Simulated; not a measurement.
For ZnCl2 (I-42d, No. 122), PBE (PAW) gives:

| Property | Result |
|---|---|
| lattice constant a | 5.897 Å |
| lattice parameter c | 10.037 Å |
| enthalpy of formation | -1.195 eV/atom |

What does PBE-D4 (PAW) give for the same quantities?


- lattice constant a: 5.356 Å (shrinks by 9.2 %)
- lattice parameter c: 10.333 Å (goes up by 2.9 %)
- formation enthalpy: -1.256 eV/atom (moves by -0.061 eV/atom)

Changes are worked out from the printed values.

Unless a cell is named, each level is at its own relaxed cell (PBE 29.09, PBE-D4 24.70 Å³/atom).

The program's density-functional and Hartree–Fock values are scalar-relativistic unless marked +SOC, with PAW data made under PBE.
